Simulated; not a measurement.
Band offset of AlAs/Al0.375In0.625As (001) on GaAs by the potential line-up, from a (001) superlattice of 6 double layers of AlAs and 6 of Al0.375In0.625As (both in the zinc blende type), in-plane lattice that of GaAs; the cell holds Al33As48In15 (the alloy is one fixed pattern in a 16-atom cell, repeated, and so ordered). Offsets are the edge of Al0.375In0.625As less that of AlAs.

Methods: PBE (plane waves to 420 eV, PAW); HSE06 (plane waves to 420 eV, PAW). Geometries and values that name no level are of the first. Scalar-relativistic, without spin–orbit coupling; PBE gaps are too small against experiment. Its k-point mesh 4×4×1, Fermi–Dirac width 0.01 eV. HSE06 ran on meshes of its own (5×5×4, 2×2×3); its edges and gaps are taken over the mesh and over extra points off it, mostly where PBE has its edges.

```json
[
 {"quantity (eV)": "valence edge over the bulk's mean potential (HSE06)", "AlAs": "0.614", "Al0.375In0.625As": "1.660"},
 {"quantity (eV)": "conduction edge over the same (HSE06)", "AlAs": "2.709", "Al0.375In0.625As": "2.755"}
]
```

In the superlattice the mean electrostatic potential energy in Al0.375In0.625As lies -0.540 eV against that in AlAs (PBE).

Q: Work out the offsets and the type of alignment.

A: Valence: 1.660 − (0.614) + (-0.540) = +0.506 eV. Conduction: 2.755 − (2.709) + (-0.540) = -0.494 eV. The junction is type I (straddling).
